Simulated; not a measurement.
Consider Pt-vacancy pair (Pt on one host Al site, one Al site vacant) in fcc Al, neutral cell. The step: the Pt atom itself jumps into the vacancy (Pt-vacancy distance between ideal sites 2.86 Å throughout); the atom moves 3.11 Å along (0.00, 0.54, 0.54) of the unit cell; the moving atom starts with neighbours Al at 2.74, 4 Al at 2.77, 4 Al at 2.81, 2 Al at 2.83 Å and ends with Al at 2.74, 4 Al at 2.77, 4 Al at 2.81, 2 Al at 2.83 Å. A PBE band (plane-wave PAW, a 3×3×3 k-point mesh shifted by half a step, 32 host sites, 58 SCF runs with any check of the saddle's order, static, no finite-size correction) gives a forward barrier of 0.85 eV. The program found a first-order saddle point. Forms of the defect that were not tried may lie lower.

Single points at the band's start and saddle point can refine it. Rough cost of one point, in units of the band's mean SCF on the same machine:

| Level | Cost of one point |
|---|---|
| PBE, a 5×5×5 k-point mesh shifted by half a step | about 4 |
| r2SCAN at 500 eV, a 3×3×3 k-point mesh shifted by half a step | under 2 |

Which of these move the barrier by more than 0.1 eV, and how far does each move it?

Not one does. PBE, a 5×5×5 k-point mesh shifted by half a step: +0.01 eV; r2SCAN at 500 eV, a 3×3×3 k-point mesh shifted by half a step: +0.06 eV. Each functional is compared with PBE at the same k-points.

The program is a quantum-chemistry and plane-wave code.
